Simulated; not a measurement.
System: MgO₂H₂ (P-3m1, No. 164). Method: PBE (plane waves, PAW).

Numerical settings: plane-wave cutoff 520 eV, 12×12×8 k mesh (along the axes of the cell as run), Fermi–Dirac smearing 0.01 eV, scalar-relativistic PAW data made under PBE.

Computed at the level's own relaxed cell.

```yaml
crystal:
  lattice:
    - [1.59529, -2.76313, 0.00000]
    - [1.59529, 2.76313, 0.00000]
    - [0.00000, 0.00000, 4.83156]
  atoms:
    - { symbol: Mg, position: [0.00000, 0.00000, 0.00000] }
    - { symbol: H, position: [0.33333, 0.66667, 0.41574] }
    - { symbol: H, position: [0.66667, 0.33333, 0.58426] }
    - { symbol: O, position: [0.33333, 0.66667, 0.21536] }
    - { symbol: O, position: [0.66667, 0.33333, 0.78464] }
```

### Question
List the 11 lowest band energies at Γ above −25 eV (eV, relative to the valence band maximum), grouping those that round alike.

### Answer
At Γ: -18.06, -16.99, -6.68, -3.29, -0.65 (×2), 0.00 (×2), 4.15, 8.41, 11.93.

The program is an electronic-structure code.
